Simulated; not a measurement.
**BaZrO3: response to strain**

The parent structure is BaZrO₃ in the cubic perovskite structure (space group Pm-3m, No. 221).

```yaml
crystal:
  lattice:
    - [4.22716, 0.00000, 0.00000]
    - [0.00000, 4.22716, 0.00000]
    - [0.00000, 0.00000, 4.22716]
  atoms:
    - { symbol: Ba, position: [0.00000, 0.00000, 0.00000] }
    - { symbol: Zr, position: [0.50000, 0.50000, 0.50000] }
    - { symbol: O, position: [0.50000, 0.00000, 0.50000] }
    - { symbol: O, position: [0.00000, 0.50000, 0.50000] }
    - { symbol: O, position: [0.50000, 0.50000, 0.00000] }
```

Cartesian axes are those of the cell as printed.

Strains are applied to the cell and any free atomic positions relax.

Level of theory: PBE (PAW, spin-orbit coupling left out).

Notes on the quantities. pressure: mean of the normal stresses, compression positive; energy relative to the base: free energy F.

```json
[
 {"variant": "base", "pressure": "0.01 GPa", "energy relative to the base": "0 meV/atom", "band gap": "3.18 eV", "smallest direct gap": "3.40 eV"},
 {"variant": "uniaxial strain ε_zz = +0.60 %", "pressure": "-0.87 GPa", "energy relative to the base": "+0.5 meV/atom", "band gap": "3.15 eV", "smallest direct gap": "3.39 eV"},
 {"variant": "uniaxial strain ε_zz = +1.20 %", "pressure": "-1.70 GPa", "energy relative to the base": "+1.8 meV/atom", "band gap": "3.12 eV", "smallest direct gap": "3.37 eV"},
 {"variant": "uniaxial strain ε_zz = +1.80 %", "pressure": "-2.48 GPa", "energy relative to the base": "+4.1 meV/atom", "band gap": "3.10 eV", "smallest direct gap": "3.35 eV"},
 {"variant": "uniaxial strain ε_zz = +2.40 %", "pressure": "-3.23 GPa", "energy relative to the base": "+7.2 meV/atom", "band gap": "3.07 eV", "smallest direct gap": "3.33 eV"},
 {"variant": "uniaxial strain ε_zz = +3.00 %", "pressure": "-3.94 GPa", "energy relative to the base": "+11 meV/atom", "band gap": "3.04 eV", "smallest direct gap": "3.31 eV"}
]
```

Stability against distortions was not tested.
